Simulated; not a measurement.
System: SnS2 (model structure, started from the rutile type, P4₂/mnm, No. 136, 6 atoms in the cell). Method: PBEsol (PAW).

Settings: plane-wave cutoff 500 eV, 8×8×10 k mesh (along the axes of the cell as run), Fermi–Dirac smearing 0.05 eV, scalar-relativistic PAW data made under PBE.

Cell (relaxed at this level):

Space group P4₂/mnm (No. 136); a = b = 6.068 Å, c = 3.789 Å, α = β = γ = 90.00°

```tsv
atom	site	symmetry	x	y	z
Sn	2a	m.mm	0.0000	0.0000	0.0000
S	4f	m.2m	0.3067	0.3067	0.0000
```

Question: Estimate the band gap that the calculation returns.

Answer: 
- band gap = 0.01 eV (read on the k mesh only and far below the smearing width, so the gap is practically closed and the cell may be a metal)

Note: the relaxation could raise the start's symmetry but not lower it, so the cell can be a saddle point.

Spin–orbit coupling is not included.

The computed numbers hold no vibrational or temperature effects.

A model structure was made by putting elements into a prototype or built by hand; it is no filed structure, need not be a known phase, and can be a saddle point held by its symmetry.
